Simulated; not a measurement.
PBE against r2SCAN: BaTiO3, x(Zr) = 0.5, 10 atoms, P4/mmm

The reference is BaTiO3 in the cubic perovskite structure (space group Pm-3m, No. 221; a = 4.0192 Å).

(Cell as relaxed with PBE.)

Levels (PAW): PBE (420 eV, without spin-orbit coupling); r2SCAN (500 eV, spin-orbit coupling left out).

Each level relaxes its own structure.

```
base                      PBE    r2SCAN
-------------------  --------  --------
volume per atom      12.99 Å³  12.74 Å³
lattice parameter a   4.019 Å   3.994 Å
band gap              1.78 eV   2.17 eV
```

Now apply this change: a fraction x = 0.5 of the Ti sites is given to Zr, ordered in a cell of 10 atoms (starting symmetry P4/mmm) and fully relaxed.

| quantity | PBE | r2SCAN |
|---|---|---|
| band gap | 2.26 eV | ? |
| shortest interatomic distance | 1.991 Å | ? |
| deviation of the volume from the linear (Vegard-type) interpolation | -0.1 % | ? |
| gap character (in this cell's own zone, which can be folded) | indirect, Z → Γ | ? |
| shift of the gap caused by the change | +0.47 eV | ? |

### Question
Given the PBE results, estimate those of r2SCAN.

### Answer

- band gap, r2SCAN: 2.69 eV
- shortest interatomic distance, r2SCAN: 1.977 Å
- deviation of the volume from the linear (Vegard-type) interpolation, r2SCAN: -0.2 %
- gap character (in this cell's own zone, which can be folded), r2SCAN: indirect, Z → Γ
- shift of the gap caused by the change, r2SCAN: +0.52 eV

PBE's band gap lies 0.439 eV below r2SCAN's; PBE's shortest interatomic distance lies 0.014 Å above r2SCAN's (0.7 %); PBE's shift of the gap caused by the change lies 0.05 eV below r2SCAN's; the two agree on the gap character. Neither level is exact; r2SCAN is the comparison here, not a measurement.

Each cell is one ordered arrangement of few atoms, which overstates ordering effects compared with a random alloy. Whether these cells are dynamically stable was not tested. All final runs are without spin polarisation. Many cubic perovskites are stable only at high temperature; tilts and polar distortions were not tested. This is not the structure that BaTiO3 has at room temperature and ambient pressure. Labels are those of the standard path for the cell's own space group.
